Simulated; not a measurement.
Take GaP in the zinc blende structure (space group F-43m, No. 216; a = 5.506 Å) as the base. Axes: x, y, z lie along the cube axes.

(Cell as relaxed with PBE.)

Levels (PAW, earlier PAW set): PBE (420 eV, no spin-orbit coupling); PBEsol (420 eV, no SOC).

Each level relaxes its own structure.

| base | PBE | PBEsol |
|---|---|---|
| volume per atom | 20.87 Å³ | 20.11 Å³ |
| lattice parameter a | 5.506 Å | 5.439 Å |
| band gap | 1.58 eV | 1.45 eV |

Now apply this change: biaxial strain +3.58 %, plane normal [001], relaxed out of plane (Cartesian); in-plane vectors clamped, the third vector and the atoms free.

| quantity | PBE | PBEsol |
|---|---|---|
| ratio −ε⊥/ε∥ | 0.85 | … |
| band gap | 1.02 eV | … |
| shortest interatomic distance | 2.418 Å | … |
| pressure (mean of the normal stresses, compression positive) | -2.82 GPa | … |

Problem. Predict the PBEsol column.

Solution. 
- ratio −ε⊥/ε∥, PBEsol: 0.92
- band gap, PBEsol: 0.90 eV
- shortest interatomic distance, PBEsol: 2.387 Å
- pressure (mean of the normal stresses, compression positive), PBEsol: -2.97 GPa

PBE's ratio −ε⊥/ε∥ lies 0.07 below PBEsol's; PBE's band gap lies 0.12 eV above PBEsol's; PBE's shortest interatomic distance lies 0.031 Å above PBEsol's (1.3 %); PBE's pressure lies 0.155 GPa above PBEsol's. Neither level is exact; PBEsol is the comparison here, not a measurement.

Whether these cells are dynamically stable was not tested.
